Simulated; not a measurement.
Defect migration in rutile TiO2: interstitial Ti, charge state +4. The step: several atoms move together, Ti the farthest; the atom moves 1.07 Å along (0.00, 0.00, -0.36) of the unit cell; the moving atom starts with neighbours 2 O at 1.86, 2 O at 1.88, 2 O at 2.17 Å and ends with 2 O at 1.87, 2 O at 1.88, 2 O at 2.16 Å. DFT values are from the program (plane-wave PAW, 420 eV unless said) in a cell of 72 host sites, spin-restricted, static, with no finite-size correction. The charge state is imposed; whether it is stable for some Fermi level was not computed. The step starts from the higher of its two ends: in the PBE band the end lies 0.06 eV below the start, and the barrier back is 0.24 eV. Sites that were not tried may lie lower still. For the PBE band: the saddle point's order was not checked, and it lies on a symmetry element of the cell, where a band can be held.

```json
[
 {"Level": "CHGNet universal potential (has no charge state), its own band", "Forward barrier (eV)": "0.28", "Cost of the band or of the saddle's single point": "-"},
 {"Level": "PBE, one k-point at (0.250, 0.250, 0.250), band relaxed", "Forward barrier (eV)": "0.17", "Cost of the band or of the saddle's single point": "roughly 30 core-minutes"},
 {"Level": "PBE, a 2×2×2 k-point mesh shifted by half a step, same geometries", "Forward barrier (eV)": "0.20", "Cost of the band or of the saddle's single point": "about 3 core-minutes (a rough figure)"},
 {"Level": "r2SCAN at 500 eV, one k-point at (0.250, 0.250, 0.250), same geometries", "Forward barrier (eV)": "___", "Cost of the band or of the saddle's single point": "very roughly 120 core-seconds"}
]
```

**Question.** Fill in the missing entries.

**Answer.** 
- r2SCAN at 500 eV, one k-point at (0.250, 0.250, 0.250), same geometries, Forward barrier (eV): 0.22

The program is an electronic-structure code.
